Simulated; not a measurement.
Faces of beta Mo2N in 1x1 cells, as slabs relaxed from ideal cuts; for each face the lowest of the symmetric, stoichiometric cuts and spin starts that were computed. The slabs keep the symmetry of their cuts; real faces may buckle, or reconstruct in larger cells. No spin-orbit coupling, no Hubbard U.

All values below come from PBE (plane waves to 420 eV, PAW).

```csv
face,cell area (Å²),outermost plane spacing of the ideal cut (Å),γ unrelaxed (J/m²),γ relaxed (J/m²),"work function, top face (eV)"
(001),18.09,0.09,2.23,1.62,___
(100),34.15,2.13,2.27,___,___
(101),19.32,0.94,3.21,2.64,___
(110),24.15,1.50,3.30,2.54,4.14
```

**Question.** Some entries are withheld; supply them.

**Answer.** 
- (001), work function, top face (eV): 3.78
- (100), γ relaxed (J/m²): 1.88
- (100), work function, top face (eV): 4.00
- (101), work function, top face (eV): 3.87
